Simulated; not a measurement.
Consider the following.

```xyz
3
Lattice="3.7634 0.0000 0.0000 -1.8817 3.3257 0.0000 0.0000 0.0000 6.0066" Properties=species:S:1:pos:R:3 pbc="T T T"
Sn     0.0000     0.0000     0.0000
Se     0.0000     2.2130     1.6041
Se     1.8817     1.1127     4.4024
```

No spin polarisation.

Calculations: Kohn–Sham DFT with the PBE-D3(BJ) functional, run with PAW and 420 eV plane waves, no spin-orbit coupling. k-mesh 10×10×6 (Γ-centred); smearing 0.05 eV (Fermi–Dirac).

Q: What smallest direct gap does the calculation give?

A: 0.99 eV.

Q: What is the computed stress (xx, yy, zz, yz, xz, xy; compression positive)?

A: (2.21, 0.57, 0.37, -0.08, 0.00, 0.00) GPa.

The cells carry an imposed strain or load. Stability against distortions was not tested. The cell was made from SnSe$_{2}$ in the CdI2 type structure (space group P-3m1, No. 164; layered, stacked along the Cartesian z axis) by this change: uniaxial strain ε_xx = −2.00 %.
